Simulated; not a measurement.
For HfS3 (P2₁/m, No. 11, 8 atoms in the cell; start mp-9922), LDA (plane waves, PAW) gives:

| Quantity | Result |
|---|---|
| bulk modulus | 41.0 GPa |
| cohesive energy | 6.07 eV/atom |
| band gap | 0.76 eV |

Task: What does PBEsol (plane waves, PAW) give for the same quantities?

Result: 
- bulk modulus: 21.4 GPa (decreases by 48 %)
- cohesive energy: 5.55 eV/atom (shrinks by 0.52 eV/atom)
- band gap: 0.89 eV (increases by 0.13 eV)

Changes are worked out from the printed values.

Unless a cell is named, each level is at its own relaxed cell (LDA 19.20, PBEsol 20.25 Å³/atom).

Levels without +SOC leave out spin–orbit coupling, which shifts energies and cells of such heavy elements.

Levels without +SOC have no spin–orbit coupling; where heavier elements are present it shifts gaps, mostly down, and can invert bands. Density-functional gaps are differences of (generalised) Kohn–Sham levels.

Caveats: the bulk modulus is −V dP/dV from two relaxed cells at ±2 % in volume (LDA, PBEsol); the relaxation could not lower the start's symmetry, so the cell can be a saddle point above a distorted one (LDA, PBEsol). The program's density-functional and Hartree–Fock values are scalar-relativistic unless marked +SOC, with PAW data made under PBE.

A start named mp-… is a Materials Project structure, which need not be a measured phase.
